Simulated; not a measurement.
Cs2AgBiBr6: response to strain

Start from Cs₂AgBiBr₆ (space group Fm-3m, No. 225; a = 11.187 Å). Axes: x, y, z lie along the cube axes.

Strains are applied to the cell and any free atomic positions relax; under biaxial strain the out-of-plane vector relaxes too.

Method: DFT with PBEsol, PAW potentials and a 420 eV plane-wave cutoff, scalar-relativistic without spin-orbit coupling.

Notes on the quantities. energy relative to the base: free energy F.

```csv
"biaxial strain, plane normal [001], relaxed out of plane (%)",energy relative to the base (meV/atom)
-3,11.8
-2.25,?
-1.5,2.7
-0.75,0.6
0,0.0
```

Q: Fit ΔE = Aε² + Bε³ (ε in %) to the rows shown and predict the withheld row.

A: Least squares on the printed values gives A = 1.08 and B = -0.078 meV/atom (largest residual 0.0 meV/atom); this predicts 6.3 meV/atom, and the run gives 6.3 meV/atom, in agreement.

Stability against distortions was not tested.
